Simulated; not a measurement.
PdCu (Pm-3m), PBEsol, DFPT electron-phonon coupling, linearised Boltzmann equation run with an electronic-structure code: phonon-limited resistivity 4.57 μΩ·cm at 300 K, 5.75 μΩ·cm at 400 K, Drude plasma energy 5.95 eV.

Question: What is the classical skin depth at 10 GHz (nonmagnetic, μ₀ = 1.257×10⁻⁶ H/m)?

Answer: δ = √(ρ/(π f μ₀)) = 1080 nm.

Question: What Drude relaxation time do resistivity and plasma energy imply?

Answer: ω_p = 9.04e15 s⁻¹, so τ = 1/(ε₀ ω_p² ρ) = 30.2 fs, a damping ħ/τ of 21.8 meV.

Question: What temperature coefficient of resistance follows, and how does it compare with 1/T?

Answer: (ρ₄₀₀ − ρ₃₀₀)/(100 K × ρ₃₀₀) = 2.58×10⁻³ K⁻¹, against 1/T = 3.33×10⁻³ K⁻¹ for a resistivity proportional to T. It lies lower, likely because thermal smearing samples bands that change quickly near the Fermi level.

A metal at this level (no band gap). Only scattering by harmonic phonons is included (no impurities, grain boundaries, electron-electron scattering or thermal expansion). Spin-orbit coupling is left out. Halving the electron mesh (28x28x28) moves the resistivity by up to 4 % at 300 K. Smearing 0.20 eV; phonons on a 5x5x5 q mesh, which this run doesn't test.

Formula and space group known from diffraction (Crystallography Open Database), not checked to be the room-temperature form: PdCu (Pm-3m).
